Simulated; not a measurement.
Take CdO in the rock salt structure (space group Fm-3m, No. 225; a = 4.708 Å) as the base.

Computed with r2SCAN (PAW, without spin-orbit coupling), earlier PAW set.

Before the change:

- Pressure: 0.0 GPa

The change: an isotropic linear strain of +2.28 %, atoms relaxed at fixed cell.

Q: What does the calculation give for the pressure after the change?

A: The pressure goes from zero to -8.6 GPa.

Q: Estimate the effect on the energy relative to the base.

A: The energy grows by 26 meV/atom.

A case with no gap was solved on a k-mesh chosen for an insulator, which is coarse for it. Whether these cells are dynamically stable was not tested. All final runs are without spin polarisation.
